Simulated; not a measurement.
A structure of Sb2Te3 on MgI2 (MgI2 octahedral (1T); facing atoms over hollows or bridges; layers strained to one cell) off equilibrium:

```yaml
crystal:
  lattice:
    - [4.13330, 0.00000, 0.00000]
    - [-2.06665, 3.57955, 0.00000]
    - [0.00000, 0.00000, 31.90000]
  atoms:
    - { symbol: I, position: [0.66667, 0.33333, 0.28213] }
    - { symbol: Mg, position: [0.00000, 0.00000, 0.33542] }
    - { symbol: I, position: [0.33333, 0.66667, 0.38871] }
    - { symbol: Te, position: [0.00000, 0.00000, 0.48589] }
    - { symbol: Sb, position: [0.33333, 0.66667, 0.53918] }
    - { symbol: Te, position: [0.66667, 0.33333, 0.60188] }
    - { symbol: Sb, position: [0.00000, 0.00000, 0.66458] }
    - { symbol: Te, position: [0.33333, 0.66667, 0.71787] }
```

All values below come from PBE+D3(BJ) (plane waves to 420 eV, PAW). No spin–orbit coupling. Its k-point mesh 9×9×1, Fermi–Dirac width 0.01 eV. A dipole correction is on.

Problem. What forces act on the atoms (eV/Å, in the order given)?

Solution. 
| atom | Fx | Fy | Fz |
|---|---|---|---|
| I1 | 0.000 | 0.000 | 0.107 |
| Mg2 | 0.000 | 0.000 | -0.017 |
| I3 | 0.000 | 0.000 | -0.226 |
| Te4 | 0.000 | 0.000 | -0.339 |
| Sb5 | 0.000 | 0.000 | 0.321 |
| Te6 | 0.000 | 0.000 | -0.008 |
| Sb7 | 0.000 | 0.000 | -0.314 |
| Te8 | 0.000 | 0.000 | 0.476 |
